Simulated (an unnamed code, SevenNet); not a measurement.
For BaFI (P4/nmm, No. 129), the machine-learned potential SevenNet-l3i5 (trained on PBE and PBE+U data) gives:

```
Property               Value
-------------------  -------
lattice parameter a  4.722 Å
c axis length        8.223 Å
```

Problem. What does PBEsol (plane waves, PAW; the unnamed code) give for the same quantities?

Solution. 
- lattice constant a: 4.597 Å (drops by 2.6 %)
- lattice parameter c: 7.895 Å (shrinks by 4.0 %)

Changes are worked out from the printed values.

Unless a cell is named, each level is at its own relaxed cell (SevenNet-l3i5 30.56, PBEsol 27.80 Å³/atom).

The unnamed code's density-functional and Hartree–Fock values are scalar-relativistic unless marked +SOC, with PAW data made under PBE.
